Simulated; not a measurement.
Base system: BeS in the zinc blende structure (space group F-43m, No. 216).

```xyz
2
Lattice="0.0000 2.4190 2.4190 2.4190 0.0000 2.4190 2.4190 2.4190 0.0000" Properties=species:S:1:pos:R:3 pbc="T T T"
Be     0.0000     0.0000     0.0000
S      1.2095     1.2095     1.2095
```

Cartesian axes are those of the cell as printed.

Calculations: PBEsol (plane waves to 420 eV, PAW, without spin-orbit coupling).

Strains are applied to the cell and any free atomic positions relax; under biaxial strain the out-of-plane vector relaxes too.

One change was made to it. Results:

| quantity | base | after |
|---|---|---|
| shortest interatomic distance | 2.095 Å | 2.087 Å |
| valence-band top at Γ (three highest levels, from the VBM) | 0.00, 0.00, 0.00 eV | 0.00, 0.00, -0.10 eV |

Question: What was done to the base?
A) biaxial strain +1.00 %, plane normal [001], relaxed out of plane
B) biaxial strain +1.50 %, plane normal [001], relaxed out of plane
C) biaxial strain −1.00 %, plane normal [001], relaxed out of plane
D) biaxial strain −3.00 %, plane normal [001], relaxed out of plane
E) biaxial strain +2.50 %, plane normal [001], relaxed out of plane

Answer: C, biaxial strain −1.00 %, plane normal [001], relaxed out of plane. For comparison, the valence-band top at Γ in the other runs: biaxial strain +1.50 %, plane normal [001], relaxed out of plane gives 0.00, -0.14, -0.14 eV; biaxial strain −3.00 %, plane normal [001], relaxed out of plane gives 0.00, 0.00, -0.33 eV; biaxial strain +1.00 %, plane normal [001], relaxed out of plane gives 0.00, -0.09, -0.09 eV; biaxial strain +2.50 %, plane normal [001], relaxed out of plane gives 0.00, -0.22, -0.22 eV.

The levels and masses belong to the bands next to the band gap. No phonon test of stability was made.

The program is an electronic-structure code.
